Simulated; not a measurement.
Band offsets of NaNbO3 less KTaO3 at a (001) junction, both in the cubic perovskite type (NaNbO3 held in this type, which need not be the stable form; untilted, as the cell's symmetry holds it, where a distortion can lie lower; ending in P4mm with a mean c/a of 0.99, so no longer cubic) on the lattice of KTaO3, plain interfaces, from a 4/4 superlattice relaxed at PBE. Every level ran on that geometry; hybrids on coarser meshes.

Values marked by level come from PBE (plane waves to 420 eV, PAW); HSE06 (plane waves to 420 eV, PAW). Geometries and values that name no level are of the first. Scalar-relativistic, without spin–orbit coupling; the runs are not spin-polarised; PBE gaps are too small against experiment. Its k-point mesh 6×6×1, Fermi–Dirac width 0.01 eV. HSE06 ran on meshes of its own (5×5×5, 4×4×1); its edges and gaps are taken over the mesh and over extra points off it, mostly where PBE has its edges.

```csv
level,valence offset (eV),conduction offset (eV),alignment
PBE,+0.11,–,–
"HSE06 edges, PBE line-up",…,…,…
HSE06,…,…,–
```

**Question.** Fill in the missing entries.

**Answer.** 
- HSE06 edges, PBE line-up, valence offset (eV): +0.17
- HSE06 edges, PBE line-up, conduction offset (eV): -0.47
- HSE06 edges, PBE line-up, alignment: type I
- HSE06, valence offset (eV): +0.13
- HSE06, conduction offset (eV): -0.51

Against the last row, PBE's valence offset differs by -0.02 eV (PBE less that row).
